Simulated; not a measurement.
The parent structure is a 16-atom supercell of BAs in the zinc blende structure (space group F-43m, No. 216) at its relaxed geometry.

```xyz
16
Lattice="0.0000 4.7839 4.7839 4.7839 0.0000 4.7839 4.7839 4.7839 0.0000" Properties=species:S:1:pos:R:3 pbc="T T T"
As     3.5879     3.5879     3.5879
As     5.9799     5.9799     3.5879
As     5.9799     3.5879     5.9799
As     8.3718     5.9799     5.9799
As     3.5879     5.9799     5.9799
As     5.9799     8.3718     5.9799
As     5.9799     5.9799     8.3718
As     8.3718     8.3718     8.3718
B      0.0000     0.0000     0.0000
B      2.3920     2.3920     0.0000
B      2.3920     0.0000     2.3920
B      4.7839     2.3920     2.3920
B      0.0000     2.3920     2.3920
B      2.3920     4.7839     2.3920
B      2.3920     2.3920     4.7839
B      4.7839     4.7839     4.7839
```

Computed with plane-wave PAW DFT at the r2SCAN level (unnamed code 500 eV), no SOC.

Base values:

```
Quantity   Result
--------  -------
Pressure  0.0 GPa
```

It is then changed as follows: one As atom is replaced by C, atoms relaxed at fixed cell, starting from a slightly rattled geometry.

Tabulated Pauling electronegativity and covalent radius: As 2.18, 1.19 Å; C 2.55, 0.76 Å.

Task: How does this affect the pressure and largest displacement of a host atom from its site in the perfect cell?

Result: The pressure goes from zero to -9.7 GPa; the largest displacement of a host atom from its site in the perfect cell comes out as 0.29 Å.

Other magnetic orders, which the real material may have, were not ruled out. In so small a cell the defect repeats every few ångströms: this is an ordered compound, not a dilute defect. The mesh was chosen for an insulator and is coarse for the gapless case. Seeded moments were not kept for C on a As site. The defect cell is spin-polarised and ends with 0.0 μB.
